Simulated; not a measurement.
Data:

```xyz
2
Lattice="4.8401 0.0000 0.0000 2.4201 4.1917 0.0000 2.4201 -1.3972 3.7914" Properties=species:S:1:pos:R:3 pbc="T T T"
K      0.0000     0.0000     0.0000
Br     2.4201     1.3972     1.8957
```

No spin polarisation.

All numbers come from an electronic-structure code, PBE, PAW, cutoff 420 eV, spin-orbit coupling left out. Settings: 9×9×9 k-points, 0.05 eV Fermi–Dirac smearing.

Problem. Predict the in-plane stress and electron mass.

Solution. Mean in-plane stress (compression positive): -0.4 GPa
Electron mass: 0.39 mₑ (at Γ)

The levels and masses belong to the bands next to the band gap. The cells carry an imposed strain or load. Masses are band curvatures over ±0.01 Å⁻¹ around the edge. No phonon test of stability was made. The cell was made from KBr in the rock salt structure (space group Fm-3m, No. 225) by this change: biaxial strain +2.08 %, plane normal [111], relaxed out of plane.
